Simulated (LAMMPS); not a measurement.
Melts of Ag (fcc) with 25 % of Ag sites Pd cooled to 300 K at several rates.

Computed with classical MD, pair style eam, the elements' _u3.eam files (universal-3 set of Foiles, Baskes and Daw) (LAMMPS).

```json
[
 {"cooling rate (K/s)": "1e+12", "energy above the crystal": "0.018 eV/atom", "state": "crystallised", "density": "10.7 g/cm³ (one sample)", "coordination number of Ag by Pd": "3.17 (counted to 3.46 Å)", "rough cost": "50 core-minutes"},
 {"cooling rate (K/s)": "1e+13", "energy above the crystal": "0.072 eV/atom", "state": "glass", "density": "10.4 g/cm³ (one sample)", "coordination number of Ag by Pd": "3.30 (counted to 3.62 Å)", "rough cost": "7 core-minutes"},
 {"cooling rate (K/s)": "1e+14", "energy above the crystal": "0.077 eV/atom", "state": "glass", "density": "10.4 g/cm³ (one sample)", "coordination number of Ag by Pd": "3.33 (counted to 3.70 Å)", "rough cost": "3 core-minutes"}
]
```

Costs are rough and include melting and analysis.

Caution (row 1e+12): the cell keeps the atom count and shape of the starting crystal, which eases freezing.
